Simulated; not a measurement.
Start of a relaxation of (GaN)1/(ZnO)3 wurtzite (0001) superlattice on GaN:

```
CELL_PARAMETERS angstrom
      3.21814     0.00000     0.00000
     -1.60907     2.78699     0.00000
      0.00000     0.00000    10.71120
ATOMIC_POSITIONS crystal
  Ga 0.33333 0.66667 0.00000
  N  0.33333 0.66667 0.18407
  Zn 0.66667 0.33333 0.24564
  O  0.66667 0.33333 0.43495
  Zn 0.33333 0.66667 0.49738
  O  0.33333 0.66667 0.68669
  Zn 0.66667 0.33333 0.74912
  O  0.66667 0.33333 0.93843
```

Computed with PBE (plane waves to 420 eV, PAW). Spin–orbit coupling is left out. Its k-point mesh 9×9×2, Fermi–Dirac width 0.01 eV.

Held fixed: cell quantities a, b, angles; free forces relaxed under 0.02 eV/Å.

Q: What does it relax into, and how much energy is released?

A: The energy falls by 0.327 eV, and the end has space group P3m1, which the start had and the run cannot lower.

```
CELL_PARAMETERS angstrom
      3.21814     0.00000     0.00000
     -1.60907     2.78699     0.00000
      0.00000     0.00000    10.78488
ATOMIC_POSITIONS crystal
  Ga 0.33333 0.66667 0.01377
  N  0.33333 0.66667 0.18345
  Zn 0.66667 0.33333 0.24515
  O  0.66667 0.33333 0.43794
  Zn 0.33333 0.66667 0.49275
  O  0.33333 0.66667 0.68651
  Zn 0.66667 0.33333 0.74003
  O  0.66667 0.33333 0.93668
```
